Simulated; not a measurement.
Consider GaAs in the zinc blende structure (space group F-43m, No. 216; a = 5.6667 Å).

The other end (x = 1) is GaP in the zinc blende structure (space group F-43m, No. 216): 20.25 Å³/atom, gap 1.85 eV.

Level of theory: r2SCAN, PAW, 500 eV (no SOC).

Base values:

```
Property                             Value
---------------------  -------------------
Valence-band top at Γ  0.00, 0.00, 0.00 eV
Band gap                           0.96 eV
```

One thing is altered: a fraction x = 0.667 of the As sites is given to P, ordered in a cell of 6 atoms (starting symmetry I-4m2) and fully relaxed.

Tabulated Pauling electronegativity and covalent radius: As 2.18, 1.19 Å; P 2.19, 1.07 Å.

Starting cell:

```xyz
6
Lattice="0.0000 -2.7625 -2.7625 0.0000 -2.7625 2.7625 -8.2875 2.7625 0.0000" Properties=species:S:1:pos:R:3 pbc="T T T"
As    -4.1438    -1.3813     1.3813
P     -1.3813    -1.3813    -1.3813
P     -6.9063    -1.3813    -1.3813
Ga     0.0000     0.0000     0.0000
Ga    -5.5250     0.0000     0.0000
Ga    -2.7625    -2.7625     0.0000
```

Problem. Predict the new valence-band top at Γ.

Solution. The valence-band top at Γ (three highest levels, from the VBM) becomes 0.00, 0.00, -0.04 eV (base: 0.00, 0.00, 0.00 eV).

Problem. Estimate the effect on the mean first-shell distances.

Solution. The mean first-shell distances amounts to As–Ga 2.429 Å (end compound 2.454 Å), P–Ga 2.373 Å (end compound 2.361 Å).

Problem. What does the calculation give for the band gap after the change?

Solution. The band gap grows by 0.78 eV (0.96 eV → 1.74 eV).

Each cell is one ordered arrangement of few atoms, which overstates ordering effects compared with a random alloy. No phonon test of stability was made.
